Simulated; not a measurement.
The parent structure is HfC in the rock salt structure (space group Fm-3m, No. 225; relaxed with 0.1 eV smearing).

```
CELL_PARAMETERS angstrom
      0.00000     2.32565     2.32565
      2.32565     0.00000     2.32565
      2.32565     2.32565     0.00000
ATOMIC_POSITIONS crystal
  Hf 0.00000 0.00000 0.00000
  C  0.50000 0.50000 0.50000
```

Cartesian axes are those of the cell as printed.

Level of theory: plane-wave PAW DFT at the PBE level (unnamed code 420 eV), spin-orbit coupling left out.

Before the change:

| Property | Result |
|---|---|
| Volume per atom | 12.58 Å³ |

Perturbation: biaxial strain −2.50 %, plane normal [001], relaxed out of plane (Cartesian); in-plane vectors clamped, the third vector and the atoms free.

Estimate the effect on the energy relative to the base, volume per atom and in-plane stress.

The energy rises by 30 meV/atom; the volume per atom shrinks by 0.494 Å³ to 12.08 Å³; the mean in-plane stress (compression positive) amounts to +16.2 GPa.

No phonon test of stability was made. All final runs are without spin polarisation.
